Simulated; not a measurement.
Consider this model of molten Si$_{24}$O$_{48}$Na. The frame is taken from the liquid, at a set temperature of 3500 K (mean kinetic temperature of the stretch 3352 K), run with the CHGNet potential and a short-range wall. O atoms were pushed apart under 1.9 Å during the dynamics, to hinder bonds among them. The volume is set by the preparation, not predicted. It is a model cell: composition and starting density were chosen by hand, and all elements were melted together. Levels lie close to the Fermi energy in this frame, and no moments were tried. The stretch lasted under a few ps.

```yaml
crystal:
  lattice:
    - [10.32983, 0.00000, 0.00000]
    - [0.00000, 10.32983, 0.00000]
    - [0.00000, 0.00000, 10.32983]
  atoms:
    - { symbol: Si, position: [0.06327, 0.07637, 0.13277] }
    - { symbol: Si, position: [0.94715, 0.32887, 0.12523] }
    - { symbol: Si, position: [0.53270, 0.45486, 0.14170] }
    - { symbol: Si, position: [0.76513, 0.23307, 0.61522] }
    - { symbol: Si, position: [0.50513, 0.14059, 0.62957] }
    - { symbol: Si, position: [0.12873, 0.53221, 0.69061] }
    - { symbol: Si, position: [0.09217, 0.01962, 0.42091] }
    - { symbol: Si, position: [0.24789, 0.25354, 0.55139] }
    - { symbol: Si, position: [0.29093, 0.91892, 0.01704] }
    - { symbol: Si, position: [0.58975, 0.61025, 0.88974] }
    - { symbol: Si, position: [0.90807, 0.58101, 0.91035] }
    - { symbol: Si, position: [0.56720, 0.00346, 0.89802] }
    - { symbol: Si, position: [0.38252, 0.41218, 0.33858] }
    - { symbol: Si, position: [0.75281, 0.79593, 0.48847] }
    - { symbol: Si, position: [0.63002, 0.52913, 0.42108] }
    - { symbol: Si, position: [0.61704, 0.03564, 0.34525] }
    - { symbol: Si, position: [0.00459, 0.87768, 0.94235] }
    - { symbol: Si, position: [0.84359, 0.33280, 0.42789] }
    - { symbol: Si, position: [0.32518, 0.69915, 0.47738] }
    - { symbol: Si, position: [0.39343, 0.65698, 0.74286] }
    - { symbol: Si, position: [0.04486, 0.74991, 0.50853] }
    - { symbol: Si, position: [0.71390, 0.18918, 0.10391] }
    - { symbol: Si, position: [0.37006, 0.91774, 0.30341] }
    - { symbol: Si, position: [0.84450, 0.94447, 0.72753] }
    - { symbol: O, position: [0.48400, 0.73070, 0.86273] }
    - { symbol: O, position: [0.37836, 0.45031, 0.19234] }
    - { symbol: O, position: [0.56494, 0.50788, 0.28399] }
    - { symbol: O, position: [0.52535, 0.41158, 0.47624] }
    - { symbol: O, position: [0.95645, 0.84871, 0.77676] }
    - { symbol: O, position: [0.41882, 0.93963, 0.92824] }
    - { symbol: O, position: [0.77659, 0.46570, 0.40900] }
    - { symbol: O, position: [0.96997, 0.71914, 0.97141] }
    - { symbol: O, position: [0.63498, 0.27473, 0.65844] }
    - { symbol: O, position: [0.64675, 0.32091, 0.13211] }
    - { symbol: O, position: [0.89850, 0.29837, 0.59064] }
    - { symbol: O, position: [0.40736, 0.78302, 0.38476] }
    - { symbol: O, position: [0.17503, 0.72345, 0.40963] }
    - { symbol: O, position: [0.00946, 0.01969, 0.28454] }
    - { symbol: O, position: [0.06599, 0.91094, 0.51043] }
    - { symbol: O, position: [0.16423, 0.39099, 0.61832] }
    - { symbol: O, position: [0.32923, 0.54751, 0.38950] }
    - { symbol: O, position: [0.70301, 0.88526, 0.38156] }
    - { symbol: O, position: [0.08628, 0.67688, 0.63636] }
    - { symbol: O, position: [0.80220, 0.09965, 0.68846] }
    - { symbol: O, position: [0.72320, 0.91919, 0.84084] }
    - { symbol: O, position: [0.09067, 0.23787, 0.12081] }
    - { symbol: O, position: [0.36836, 0.23865, 0.65132] }
    - { symbol: O, position: [0.70128, 0.08271, 0.23325] }
    - { symbol: O, position: [0.74452, 0.58802, 0.88776] }
    - { symbol: O, position: [0.86038, 0.22142, 0.05273] }
    - { symbol: O, position: [0.93643, 0.00568, 0.00811] }
    - { symbol: O, position: [0.63934, 0.12183, 0.99102] }
    - { symbol: O, position: [0.50405, 0.54838, 0.74499] }
    - { symbol: O, position: [0.93581, 0.47240, 0.05772] }
    - { symbol: O, position: [0.32813, 0.73533, 0.62977] }
    - { symbol: O, position: [0.65218, 0.67240, 0.48807] }
    - { symbol: O, position: [0.48866, 0.01762, 0.28335] }
    - { symbol: O, position: [0.99908, 0.49900, 0.79066] }
    - { symbol: O, position: [0.74589, 0.19722, 0.44449] }
    - { symbol: O, position: [0.31126, 0.28861, 0.41191] }
    - { symbol: O, position: [0.19027, 0.03734, 0.06622] }
    - { symbol: O, position: [0.89495, 0.29752, 0.26987] }
    - { symbol: O, position: [0.23594, 0.99458, 0.34265] }
    - { symbol: O, position: [0.78870, 0.83539, 0.62637] }
    - { symbol: O, position: [0.15318, 0.85189, 0.93332] }
    - { symbol: O, position: [0.52893, 0.08543, 0.46830] }
    - { symbol: O, position: [0.24115, 0.57094, 0.77520] }
    - { symbol: O, position: [0.53248, 0.57183, 0.02611] }
    - { symbol: O, position: [0.14667, 0.11560, 0.55911] }
    - { symbol: O, position: [0.88603, 0.74941, 0.41292] }
    - { symbol: O, position: [0.50045, 0.01622, 0.70373] }
    - { symbol: O, position: [0.34872, 0.87830, 0.14913] }
    - { symbol: Na, position: [0.97235, 0.65686, 0.16865] }
```

These are PBE, scalar-relativistic without spin-orbit coupling (plane waves to 420 eV, PAW) values and carry that method's errors. Sampling: the zone centre alone; Fermi-Dirac width 0.1 eV; no spin polarisation, though the count of electrons is odd. One k-point is coarse where levels lie close to the Fermi energy, as here: forces can move by some tenths of an eV/Å on a denser mesh.

### Question
What static pressure (without the ions' kinetic part) does the frame have on this sampling and cutoff?

### Answer
0.22 GPa

### Question
Give the DFT forces beside those of the CHGNet potential, and the mean absolute difference of the components.

### Answer

| atom | Fx | Fy | Fz | Fx CHGNet | Fy CHGNet | Fz CHGNet |
|---|---|---|---|---|---|---|
| Si1 | -3.39 | 1.68 | 0.69 | -3.48 | 1.65 | 0.72 |
| Si2 | 2.06 | -1.44 | -0.41 | 2.01 | -1.65 | 0.03 |
| Si3 | 1.37 | -0.24 | -1.07 | 0.84 | -0.47 | -0.94 |
| Si4 | 2.19 | -5.87 | -2.29 | 2.56 | -5.77 | -2.81 |
| Si5 | 0.27 | 6.21 | -5.11 | 0.15 | 6.18 | -4.95 |
| Si6 | -3.64 | -3.50 | -0.16 | -3.69 | -3.29 | -0.42 |
| Si7 | 5.28 | 4.50 | -2.26 | 5.64 | 3.92 | -1.67 |
| Si8 | -2.14 | 0.73 | 2.01 | -2.38 | 0.86 | 2.18 |
| Si9 | -3.38 | 1.11 | -1.62 | -3.19 | 1.09 | -2.03 |
| Si10 | -2.26 | 0.18 | -4.18 | -2.37 | 0.35 | -4.01 |
| Si11 | 1.58 | -1.98 | -0.67 | 1.59 | -2.09 | -0.82 |
| Si12 | 2.54 | -0.82 | -2.97 | 2.63 | -1.02 | -3.04 |
| Si13 | 1.49 | 0.18 | 7.83 | 1.11 | 0.92 | 7.13 |
| Si14 | 0.32 | -2.84 | -2.29 | 0.49 | -2.77 | -1.90 |
| Si15 | -0.75 | -2.13 | 3.30 | -0.57 | -1.94 | 2.97 |
| Si16 | 4.90 | -1.59 | 6.34 | 4.25 | -1.78 | 5.75 |
| Si17 | -2.47 | -1.33 | -3.39 | -2.53 | -1.22 | -3.62 |
| Si18 | 0.33 | -4.91 | -1.90 | 0.38 | -5.16 | -2.01 |
| Si19 | -3.79 | -4.07 | -3.66 | -4.43 | -4.48 | -3.87 |
| Si20 | -0.95 | -2.55 | 4.23 | -1.06 | -2.32 | 4.05 |
| Si21 | -0.66 | 2.08 | -4.35 | -0.49 | 2.28 | -4.26 |
| Si22 | 1.25 | -2.91 | 2.44 | 1.65 | -2.95 | 2.37 |
| Si23 | -1.27 | 0.55 | -0.84 | -0.99 | 0.82 | -0.78 |
| Si24 | -5.24 | 1.07 | 1.00 | -5.37 | 0.81 | 1.00 |
| O25 | -0.60 | 1.13 | -0.52 | -0.59 | 1.76 | -0.55 |
| O26 | -0.13 | -2.65 | -5.02 | 0.03 | -3.13 | -5.65 |
| O27 | 2.03 | 2.49 | -3.18 | 2.45 | 2.65 | -2.64 |
| O28 | -0.14 | 1.52 | -1.38 | 0.13 | 1.34 | -0.80 |
| O29 | 1.77 | 2.71 | 2.55 | 1.82 | 3.22 | 2.74 |
| O30 | 0.89 | 2.12 | 0.06 | 0.81 | 2.16 | -0.01 |
| O31 | -0.21 | 2.35 | 0.31 | -0.51 | 2.59 | 0.46 |
| O32 | -1.86 | -1.72 | 0.60 | -2.12 | -1.99 | 0.67 |
| O33 | -6.99 | -0.16 | 2.59 | -7.42 | -0.38 | 2.60 |
| O34 | -4.00 | 5.42 | 0.55 | -4.23 | 5.67 | 0.40 |
| O35 | 2.25 | 3.96 | -2.74 | 1.80 | 3.91 | -3.04 |
| O36 | 2.04 | 3.39 | -1.66 | 2.40 | 3.83 | -1.78 |
| O37 | -1.45 | -0.23 | 1.62 | -1.27 | -0.29 | 1.67 |
| O38 | -0.15 | 1.54 | -1.93 | -0.26 | 1.88 | -1.98 |
| O39 | -3.05 | -5.95 | 4.41 | -3.33 | -6.09 | 4.30 |
| O40 | 0.11 | -0.09 | -1.17 | 0.14 | -0.24 | -1.33 |
| O41 | -0.81 | 3.22 | 3.21 | -0.58 | 3.13 | 3.94 |
| O42 | -3.28 | 5.44 | -2.28 | -3.49 | 5.82 | -2.33 |
| O43 | -1.47 | -0.94 | -0.54 | -1.73 | -0.96 | -0.90 |
| O44 | 1.88 | -3.24 | 0.82 | 2.10 | -3.36 | 0.99 |
| O45 | -2.49 | 1.26 | 1.67 | -2.73 | 1.36 | 1.97 |
| O46 | -2.17 | 0.74 | 0.48 | -2.28 | 0.85 | 0.56 |
| O47 | 1.80 | -1.99 | -0.29 | 2.31 | -2.11 | -0.23 |
| O48 | 3.12 | 3.31 | -4.98 | 3.19 | 3.37 | -4.67 |
| O49 | 1.94 | 0.07 | -0.04 | 2.21 | 0.25 | -0.07 |
| O50 | -1.66 | -0.09 | -0.79 | -1.91 | -0.10 | -0.93 |
| O51 | 2.82 | -1.12 | 1.83 | 2.91 | -1.47 | 1.76 |
| O52 | -3.32 | -3.11 | -3.69 | -3.30 | -3.06 | -3.64 |
| O53 | 2.34 | -1.83 | 0.54 | 2.37 | -2.59 | 0.03 |
| O54 | -0.13 | 1.18 | -1.04 | -0.11 | 1.26 | -1.08 |
| O55 | 1.10 | 1.27 | -2.15 | 1.15 | 1.30 | -2.04 |
| O56 | -0.95 | -1.93 | -0.17 | -0.98 | -2.10 | -0.20 |
| O57 | -6.90 | -3.14 | -5.37 | -6.55 | -3.28 | -4.95 |
| O58 | -1.70 | 1.76 | 1.75 | -1.83 | 1.95 | 2.02 |
| O59 | 1.63 | 2.17 | 1.50 | 1.34 | 2.10 | 1.72 |
| O60 | -0.71 | 0.25 | -1.94 | -0.57 | 0.12 | -2.12 |
| O61 | 3.43 | -0.94 | -1.00 | 3.45 | -1.08 | -1.20 |
| O62 | 0.41 | 1.82 | 3.44 | 0.68 | 1.94 | 3.32 |
| O63 | 0.88 | -0.36 | 0.79 | 1.00 | -0.25 | 0.75 |
| O64 | 0.21 | 1.26 | 1.39 | -0.22 | 1.24 | 0.74 |
| O65 | 5.80 | 0.26 | 1.06 | 5.92 | 0.49 | 1.18 |
| O66 | 0.30 | 2.16 | 5.52 | 0.53 | 2.44 | 5.51 |
| O67 | 6.62 | 2.24 | 3.19 | 6.78 | 2.24 | 3.52 |
| O68 | 0.11 | -3.20 | 3.22 | 0.16 | -3.75 | 3.91 |
| O69 | 0.56 | 2.61 | -2.98 | 0.57 | 2.89 | -3.54 |
| O70 | 4.68 | -1.66 | 1.81 | 5.02 | -1.87 | 1.98 |
| O71 | 1.23 | -3.19 | 5.62 | 1.35 | -3.19 | 5.80 |
| O72 | 0.42 | -2.41 | 2.11 | 0.44 | -2.65 | 2.42 |
| Na73 | 0.16 | 0.19 | 1.55 | 0.18 | 0.21 | 1.66 |
(forces in eV/Å)
Mean absolute difference 0.209 eV/Å against an r.m.s. DFT component of 2.68 eV/Å.
